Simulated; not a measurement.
Consider this model of amorphous Si28O28C14.

```
CELL_PARAMETERS angstrom
     10.02547     0.28365    -0.34186
      0.28365     9.98527    -0.23739
     -0.34186    -0.23739    10.29924
ATOMIC_POSITIONS crystal
  Si 0.09214 0.70254 0.05548
  Si 0.31317 0.58354 0.86228
  Si 0.08864 0.62101 0.41246
  Si 0.68434 0.87400 0.39303
  Si 0.91599 0.34059 0.05731
  Si 0.23894 0.32654 0.72391
  Si 0.83195 0.06262 0.95319
  Si 0.37751 0.07554 0.78928
  Si 0.65770 0.88548 0.89847
  Si 0.22043 0.08814 0.30620
  Si 0.77142 0.10504 0.58542
  Si 0.88730 0.81412 0.69547
  Si 0.61200 0.59309 0.91528
  Si 0.51178 0.16270 0.21666
  Si 0.42114 0.85447 0.54874
  Si 0.60995 0.35797 0.45237
  Si 0.67239 0.31735 0.84161
  Si 0.88976 0.66694 0.95236
  Si 0.06593 0.96333 0.17283
  Si 0.88934 0.45279 0.52948
  Si 0.53658 0.17026 0.94530
  Si 0.94243 0.26788 0.75811
  Si 0.20348 0.92813 0.47006
  Si 0.00879 0.33903 0.28829
  Si 0.77562 0.65141 0.36370
  Si 0.37116 0.53492 0.56400
  Si 0.64787 0.63185 0.61349
  Si 0.27931 0.76932 0.27987
  O  0.37584 0.11730 0.27958
  O  0.32208 0.19234 0.67753
  O  0.00903 0.55989 0.53286
  O  0.70911 0.04419 0.71387
  O  0.53535 0.89352 0.45407
  O  0.89586 0.67981 0.79633
  O  0.44962 0.62276 0.93865
  O  0.46361 0.23225 0.07767
  O  0.91923 0.33127 0.41748
  O  0.67719 0.23632 0.54062
  O  0.58244 0.28364 0.30781
  O  0.70226 0.64947 0.20658
  O  0.72657 0.76761 0.61742
  O  0.77272 0.99805 0.45993
  O  0.47373 0.67203 0.57314
  O  0.10857 0.28699 0.79187
  O  0.65454 0.44429 0.96393
  O  0.94516 0.00485 0.06573
  O  0.17333 0.84371 0.10593
  O  0.00230 0.86672 0.28240
  O  0.92185 0.14751 0.64384
  O  0.25071 0.59771 0.47105
  O  0.51598 0.84549 0.81330
  O  0.89999 0.40397 0.67960
  O  0.62979 0.57896 0.75758
  O  0.45974 0.41115 0.49980
  O  0.14203 0.23830 0.32319
  O  0.19151 0.63304 0.94293
  C  0.04011 0.55936 0.14569
  C  0.30598 0.48487 0.71693
  C  0.65880 0.88828 0.20877
  C  0.62405 0.01256 0.15298
  C  0.70631 0.73431 0.99624
  C  0.05726 0.51136 0.26964
  C  0.68779 0.76270 0.13922
  C  0.86276 0.23803 0.91244
  C  0.65390 0.03316 0.01695
  C  0.78935 0.95097 0.80249
  C  0.95239 0.51003 0.03734
  C  0.44404 0.92267 0.71888
  C  0.10650 0.79663 0.36214
  C  0.71183 0.51528 0.48189
```

Methods: PBE, scalar-relativistic without spin-orbit coupling; r2SCAN, scalar-relativistic without spin-orbit coupling; HSE06, scalar-relativistic without spin-orbit coupling. Neutral PBE cell, which sets geometry, pressure and energy: sampling: a 2×2×2 Γ-centred mesh; Fermi-Dirac width 0.02 eV; no spin polarisation. Exact exchange is cut at the faces of this 10 Å cell, which leaves hybrid gaps a finite-size error.

Preparation: random packing, a CHGNet melt and quench, and a DFT relaxation. O atoms were pushed apart under 1.9 Å during the dynamics, to hinder bonds among them. The hot cell started wider than the set density and was brought back towards it in steps. It is the lowest in DFT energy of 2 quenches. It is a model cell: composition and starting density were chosen by hand, and all elements were melted together. No dispersion term was used. Its density started from a set value of 2.14 and ended at 2.26 g/cm³. Cooling (nominally 200 K/ps over its main leg) ran many orders faster than in experiment, which tends to leave more defects and strain. One small periodic cell is one sample of the glass; other quenches scatter about these values. Volume and shape were free in the relaxation.

Q: Give the pressure, the energy against reference phases and the spacing of the highest filled and lowest empty levels.

A: 
```yaml
Pressure on a 2×2×2 Γ-centred mesh: 0.01 GPa
Largest force and stress component on that mesh (the relaxation ran on the zone centre alone): 0.23 eV/Å and 0.1 GPa
Energy relative to alpha cristobalite + 6H silicon carbide (lowest mix at this level among the phases computed, not always the ambient ones): 0.614 eV/atom
Level gap on a 2×2×2 Γ-centred mesh (PBE): 0.29 eV
Level gap at the zone centre (PBE): 0.41 eV
Level spacing at the Fermi energy at the zone centre (r2SCAN, a state with unpaired spins): 0.49 eV
Level spacing at the Fermi energy at the zone centre (HSE06, a state with unpaired spins): 0.94 eV
Distance between the nearest levels spread over more than a fifth of the atoms or a third of the atoms of their main element (six at least) (PBE, zone centre): 0.77 eV
```

Q: At PBE and the zone centre, how localised are the states just below and above the Fermi level (participation number: the atoms over which a state spreads)?

A: The highest filled state is spread over 6.1 atoms' worth, largest on Si12, with weights by element (charge in smoothed Voronoi cells) Si 0.58, C 0.22, O 0.20. The lowest empty state is spread over 16.3 atoms' worth, largest on Si5, with weights by element (charge in smoothed Voronoi cells) Si 0.42, C 0.40, O 0.18.

At PBE the levels at the filled edge of the gap are localised (band-tail or defect states), and the nearest spread-out levels lie 0.8 eV apart at the zone centre. The gap between the highest filled and lowest empty levels falls from 0.41 eV at the zone centre to 0.29 eV on the 2×2×2 mesh, so it is a value of this cell and mesh.

Neighbours within Si-Si 2.60 Å, Si-O 2.28 Å, Si-C 2.19 Å, O-O 1.58 Å, O-C 1.68 Å, C-C 1.78 Å count as bonded. Two cations that share two anions don't count as bonded, nor two that share one unless they lie closer than Si-Si 2.38 Å, Si-C 2.00 Å, C-C 1.63 Å.

A PBE run started with 1 μB on atoms that lack a bond or may hold spare charge lost its moments; other starts weren't tried.
